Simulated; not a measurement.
Start of a relaxation of zinc-blende InP (0 0 1) on cubic CsPbBr3 (0 0 1) (film strained to the substrate, started from cuts of the bulks and a machine-learned relaxation; slabs Cs3Br7Pb2 and In8P8, which can lie off the formulas), prepared with a machine-learned potential:

```yaml
crystal:
  lattice:
    - [6.00000, 0.00000, -0.06586]
    - [0.00000, 6.00000, -0.09025]
    - [0.69993, -0.41180, 27.75609]
  atoms:
    - { symbol: Cs, position: [0.94429, 0.95685, 0.08122] }
    - { symbol: Br, position: [0.52024, 0.52558, 0.04691] }
    - { symbol: Cs, position: [0.98102, 0.01272, 0.27921] }
    - { symbol: Pb, position: [0.46557, 0.49099, 0.16151] }
    - { symbol: Br, position: [0.96483, 0.46777, 0.15959] }
    - { symbol: Br, position: [0.43756, 0.99029, 0.15995] }
    - { symbol: Br, position: [0.46235, 0.51568, 0.27139] }
    - { symbol: Cs, position: [0.01560, 0.07092, 0.46768] }
    - { symbol: Pb, position: [0.46658, 0.53820, 0.38613] }
    - { symbol: Br, position: [0.96551, 0.51663, 0.37508] }
    - { symbol: Br, position: [0.47290, 0.03505, 0.37384] }
    - { symbol: Br, position: [0.37673, 0.58672, 0.49084] }
    - { symbol: In, position: [0.37013, 0.81804, 0.73400] }
    - { symbol: In, position: [0.86985, 0.31727, 0.72861] }
    - { symbol: In, position: [0.87327, 0.80177, 0.62571] }
    - { symbol: In, position: [0.37021, 0.30452, 0.62464] }
    - { symbol: In, position: [0.36179, 0.83951, 0.94220] }
    - { symbol: In, position: [0.85192, 0.35126, 0.94208] }
    - { symbol: In, position: [0.86712, 0.83509, 0.83585] }
    - { symbol: In, position: [0.36208, 0.33002, 0.83578] }
    - { symbol: P, position: [0.12901, 0.05266, 0.67973] }
    - { symbol: P, position: [0.61300, 0.56601, 0.67982] }
    - { symbol: P, position: [0.74207, 0.16423, 0.58328] }
    - { symbol: P, position: [0.99294, 0.41728, 0.58478] }
    - { symbol: P, position: [0.11175, 0.08932, 0.89071] }
    - { symbol: P, position: [0.61110, 0.58960, 0.88851] }
    - { symbol: P, position: [0.62081, 0.07812, 0.78454] }
    - { symbol: P, position: [0.11341, 0.57123, 0.78455] }
```

Computed with PBE (plane waves to 420 eV, PAW). Scalar-relativistic, without spin–orbit coupling; the runs are not spin-polarised. Its k-point mesh 4×4×1, Fermi–Dirac width 0.05 eV.

Held fixed: cell quantities a, b, gamma; free forces relaxed under 0.04 eV/Å.

Task: What does it relax into, and how much energy is released?

Result: The energy falls by 1.414 eV, and the end has space group P1.

```yaml
crystal:
  lattice:
    - [5.99984, 0.00513, 0.07913]
    - [0.00027, 5.99135, -0.33442]
    - [1.38174, -1.52498, 28.80015]
  atoms:
    - { symbol: Cs, position: [0.97893, 0.92176, 0.07409] }
    - { symbol: Br, position: [0.67108, 0.39193, 0.02868] }
    - { symbol: Cs, position: [0.02545, 0.02095, 0.27689] }
    - { symbol: Pb, position: [0.50405, 0.46370, 0.15613] }
    - { symbol: Br, position: [0.00260, 0.46655, 0.15438] }
    - { symbol: Br, position: [0.46642, 0.96137, 0.14848] }
    - { symbol: Br, position: [0.47855, 0.51203, 0.25356] }
    - { symbol: Cs, position: [0.98116, 0.12127, 0.47170] }
    - { symbol: Pb, position: [0.47781, 0.57481, 0.37372] }
    - { symbol: Br, position: [0.98279, 0.56632, 0.36088] }
    - { symbol: Br, position: [0.49000, 0.06622, 0.36010] }
    - { symbol: Br, position: [0.43779, 0.62814, 0.47031] }
    - { symbol: In, position: [0.34416, 0.80765, 0.74453] }
    - { symbol: In, position: [0.85427, 0.31115, 0.73611] }
    - { symbol: In, position: [0.87851, 0.75678, 0.63651] }
    - { symbol: In, position: [0.38004, 0.25531, 0.63650] }
    - { symbol: In, position: [0.19704, 0.81532, 0.94138] }
    - { symbol: In, position: [0.85011, 0.47500, 0.94275] }
    - { symbol: In, position: [0.81447, 0.87224, 0.84385] }
    - { symbol: In, position: [0.32688, 0.35738, 0.84383] }
    - { symbol: P, position: [0.12813, 0.01924, 0.69037] }
    - { symbol: P, position: [0.59987, 0.54752, 0.69029] }
    - { symbol: P, position: [0.76143, 0.10074, 0.59060] }
    - { symbol: P, position: [0.02319, 0.36305, 0.59114] }
    - { symbol: P, position: [0.06065, 0.13680, 0.89780] }
    - { symbol: P, position: [0.55087, 0.64703, 0.89697] }
    - { symbol: P, position: [0.59073, 0.09211, 0.79158] }
    - { symbol: P, position: [0.07665, 0.58097, 0.79499] }
```
